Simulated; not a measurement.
Start of a relaxation of (MgSe)6/(ScAs)6 rock salt (001) superlattice on MgSe (ScAs held in this type, which need not be the stable form):

```xyz
24
Lattice="3.8945 0.0000 0.0000 0.0000 3.8945 0.0000 0.0000 0.0000 32.9425" Properties=species:S:1:pos:R:3 pbc="T T T"
Mg     0.0000     0.0000     0.0000
Se     1.9473     1.9473     0.0000
Mg     1.9473     1.9473     2.7537
Se     0.0000     0.0000     2.7537
Mg     0.0000     0.0000     5.5074
Se     1.9473     1.9473     5.5074
Mg     1.9473     1.9473     8.2611
Se     0.0000     0.0000     8.2611
Mg     0.0000     0.0000    11.0148
Se     1.9473     1.9473    11.0148
Mg     1.9473     1.9473    13.7685
Se     0.0000     0.0000    13.7685
Sc     0.0000     0.0000    16.5137
As     1.9473     1.9473    16.5137
Sc     1.9473     1.9473    19.2504
As     0.0000     0.0000    19.2504
Sc     0.0000     0.0000    21.9871
As     1.9473     1.9473    21.9871
Sc     1.9473     1.9473    24.7238
As     0.0000     0.0000    24.7238
Sc     0.0000     0.0000    27.4606
As     1.9473     1.9473    27.4606
Sc     1.9473     1.9473    30.1973
As     0.0000     0.0000    30.1973
```

Computed with PBE (plane waves to 420 eV, PAW). Scalar-relativistic, without spin–orbit coupling. Its k-point mesh 10×10×1, Fermi–Dirac width 0.05 eV.

Held fixed: cell quantities a, b, angles; free forces relaxed under 0.02 eV/Å.

**Question.** What does it relax into, and how much energy is released?

**Answer.** The energy falls by 0.025 eV, and the end has space group P4/nmm, which the start had and the run cannot lower.

```xyz
24
Lattice="3.8945 0.0000 0.0000 0.0000 3.8945 0.0000 0.0000 0.0000 33.0576" Properties=species:S:1:pos:R:3 pbc="T T T"
Mg     0.0000     0.0000    -0.0063
Se     1.9473     1.9473     0.0334
Mg     1.9473     1.9473     2.7889
Se     0.0000     0.0000     2.7708
Mg     0.0000     0.0000     5.5247
Se     1.9473     1.9473     5.5347
Mg     1.9473     1.9473     8.2919
Se     0.0000     0.0000     8.2820
Mg     0.0000     0.0000    11.0277
Se     1.9473     1.9473    11.0458
Mg     1.9473     1.9473    13.8229
Se     0.0000     0.0000    13.7832
Sc     0.0000     0.0000    16.6074
As     1.9473     1.9473    16.5723
Sc     1.9473     1.9473    19.3256
As     0.0000     0.0000    19.3297
Sc     0.0000     0.0000    22.0711
As     1.9473     1.9473    22.0646
Sc     1.9473     1.9473    24.8032
As     0.0000     0.0000    24.8097
Sc     0.0000     0.0000    27.5487
As     1.9473     1.9473    27.5445
Sc     1.9473     1.9473    30.2669
As     0.0000     0.0000    30.3020
```
